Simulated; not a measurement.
# Effect of Se vacancy, symmetric start on PbSe

Base system: an 8-atom supercell of PbSe in the rock salt structure (space group Fm-3m, No. 225; a = 6.218 Å) at its relaxed geometry.

It is then changed as follows: a neutral Se vacancy, symmetric start, atoms relaxed at fixed cell.

All numbers come from DFT with PBE, PAW potentials and a 420 eV plane-wave cutoff, no spin-orbit coupling. Settings: 4×4×4 k-points, 0.01 eV Fermi–Dirac smearing.

The pressure drops by 1.5 GPa (0.1 GPa → -1.4 GPa) and the energy gained by relaxation is 0.00 eV. The largest displacement of a host atom from its site in the perfect cell comes out as 0.00 Å and the mean distance from the defect site to its nearest host atoms is still 3.11 Å.

Final structure:

```yaml
crystal:
  lattice:
    - [-6.21775, 0.00000, 0.00000]
    - [0.00000, 0.00000, 6.21775]
    - [0.00000, 6.21775, 0.00000]
  atoms:
    - { symbol: Se, position: [0.50000, 0.00000, 0.50000] }
    - { symbol: Se, position: [0.50000, 0.50000, 0.00000] }
    - { symbol: Se, position: [0.00000, 0.50000, 0.50000] }
    - { symbol: Pb, position: [0.50000, 0.50000, 0.50000] }
    - { symbol: Pb, position: [0.00000, 0.50000, 0.00000] }
    - { symbol: Pb, position: [0.00000, 0.00000, 0.50000] }
    - { symbol: Pb, position: [0.50000, 0.00000, 0.00000] }
```

Cost of the whole job for the changed cell (relaxation, final SCF and bands): about 30 core-seconds (a rough figure).

The cell is small, so the values are those of an ordered compound at a high defect concentration; dilute-limit values will differ. A case with no gap was solved on a k-mesh chosen for an insulator, which is coarse for it. Each Pb neighbour lies midway between the vacancy and its periodic image, so symmetry holds every atom in place: the zero displacement and relaxation energy follow from the cell and don't show that an isolated vacancy leaves its neighbours unmoved. The symmetric structure may also be a saddle. Seeded moments were not kept for Se vacancy. The defect cell was run spin-polarised and ends with 0.1 μB, a remnant too small to show magnetism on so coarse a mesh; pristine PbSe is non-magnetic.
